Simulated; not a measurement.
The cell is made up: elements placed on another compound's structure type, so the phase may be hypothetical.

By PBEsol, the system below comes out a metal.

Without scattering a metal conducts by its projected Fermi surface.

Consider the following.

```
CELL_PARAMETERS angstrom
      3.72836     0.00000     0.00000
      0.00000     3.72836     0.00000
      0.00000     0.00000     3.72836
ATOMIC_POSITIONS crystal
  Al 0.00000 0.00000 0.00000
  Co 0.00000 0.50000 0.50000
  Co 0.50000 0.00000 0.50000
  Co 0.50000 0.50000 0.00000
  B  0.50000 0.50000 0.50000
```

Space group of this cell: Pm-3m, anti-perovskite. The cell was relaxed by PBE-D3(BJ); by PBEsol its mean pressure is -1.0 GPa.

The converged state is a weak ferromagnet: about 0.36 μB on each Co, near zero on Al and B, and 1.0 μB per cell in total.

The current flows along the normal of the first two printed cell vectors. No spin-orbit coupling; the value is a mean over 0.1 eV about the Fermi level. The run is spin-polarised; the ferromagnetic order is imposed and was not compared with others.

### Question
Predict the ballistic conductance per area from PBEsol run with an electronic-structure code.

### Answer
0.36 × 10¹⁵ S/m² for both spins, 0.039 from spin up and 0.32 from spin down (polarisation -78 %).
